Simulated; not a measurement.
For Li2O2 (P6₃/mmc, No. 194), LDA (plane waves, PAW) gives:

- equilibrium lattice constant a: 3.060 Å
- lattice parameter c: 7.412 Å
- enthalpy of formation: -1.685 eV/atom

### Question
What does r²SCAN (plane waves, PAW) give for the same quantities?

### Answer

- lattice constant a: 3.112 Å (grows by 1.7 %)
- lattice parameter c: 7.594 Å (goes up by 2.5 %)
- formation enthalpy: -1.528 eV/atom (moves by +0.157 eV/atom)

Changes are worked out from the printed values.

Unless a cell is named, each level is at its own relaxed cell (LDA 7.51, r²SCAN 7.96 Å³/atom).

Caveats: the relaxation could not lower the start's symmetry, so the cell can be a saddle point above a distorted one (LDA, r²SCAN). The program's density-functional and Hartree–Fock values are scalar-relativistic unless marked +SOC, with PAW data made under PBE.
